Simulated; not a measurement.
Total g(r) from a molecular-dynamics run [in the run: Γ point only, which a denser mesh shifts by 0.3 GPa in pressure and 0.02 eV/Å in forces]. All values below come from PBE (plane waves, PAW).

```csv
r (Å),g(r)
1.02,0.00
1.14,0.00
1.26,0.00
1.38,0.00
1.50,0.00
1.62,0.00
1.74,0.04
1.86,1.97
1.98,4.20
2.10,1.66
2.22,0.26
2.34,0.03
2.46,0.00
2.58,0.00
2.70,0.00
2.82,0.01
2.94,0.17
3.06,1.27
3.18,3.23
3.30,3.08
3.42,1.19
3.54,0.57
3.66,1.42
3.78,2.29
3.90,1.76
4.02,0.59
4.14,0.09
4.26,0.05
4.38,0.27
4.50,0.69
```

Question: Which system gave this curve?
A) Ru (hcp), crystal, 276 K, 9.9 GPa
B) W (bcc), crystal, 305 K, 1.9 GPa
C) Si15As, liquid, 1681 K (no melting point cited, so perhaps supercooled)
D) GaN (zinc blende; a metastable form), crystal, 971 K

Answer: D, GaN (zinc blende; a metastable form), crystal, 971 K
